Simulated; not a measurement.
**Step by step: adsorption energy of OH on slab B, per molecule**

We look at the adsorption energy of OH on slab B, per molecule. Reaction: cell B + OH (gas) → cell A. A negative value means that the right-hand side lies lower.

A: a slab of Rh (fcc, Fm-3m) cut along (111), 38 atoms, hexagonal cell of 8.13 Å (57.2 Å²), symmetry Cm within 0.02 Å, 8.8 Å thick under 16 Å of vacuum, in-plane vectors held at the crystal's; planes from bottom to top: Rh9 × 4 | O | H, its two faces unlike (dipole correction applied); added, foreign or displaced atoms, above the top plane: OH bound through O to 2 Rh at 2.12 Å; against B it holds OH more, on a cell with nine atoms a plane. Spin state of A with PBE: run without spin.

B: a slab of Rh (fcc, Fm-3m) cut along (111), 36 atoms, hexagonal cell of 8.13 Å (57.2 Å²), symmetry P-3m1 within 0.02 Å, 6.5 Å thick under 16 Å of vacuum, in-plane vectors held at the crystal's; planes from bottom to top: Rh9 × 4; all atoms within 0.5 Å of the crystal's sites, so no reconstruction; spin state with PBE: run without spin.

An isolated OH molecule (doublet) in a box of 11 × 11 × 13 Å.

Method: PAW, neutral cells at 0 K with nuclei at rest, on structures from PBE. The program runs with its default PAW set. Other levels take these structures. The lattices are those relaxed with PBE, so at other levels the solids can be strained, which adds to the spread. Larger cells are relaxed from a start prepared with the learned potential CHGNet, on a coarser mesh till forces fall under 0.03 eV/Å, which some starts already meet. A dispersion term (D3(BJ), or D4 for r2SCAN) was computed beside these levels and is taken off wherever the name lacks it. The PAW files were made for PBE and serve at the other functionals too. Space groups of crystals are read within 0.01 Å. The d electrons get no Hubbard U. Cell A has symmetry Cm within 0.02 Å and got no random move, so less symmetric positions, which may lie lower, weren't tried.

Total energies of the cells in eV, at zero smearing width. They compare only within one column; the weights balance every element.

```
cell                     atoms  weight         r2SCAN     PBE+D3(BJ)
-----------------------  -----  ------  -------------  -------------
A: Rh(111) slab with OH     38      +1  -231517.65335  -231089.61800
B: Rh(111) slab             36      −1  -230933.22303  -230506.30020
OH (gas)                     2      −1     -581.46869     -580.22164
```

r2SCAN: (-231517.65335) − (-230933.22303) − (-581.46869) = -2.962 eV.

PBE+D3(BJ): (-231089.61800) − (-230506.30020) − (-580.22164) = -3.096 eV.

What follows from the r2SCAN value: Per mole of the reaction as written, -2.962 eV × 96.485 = -285.8 kJ.
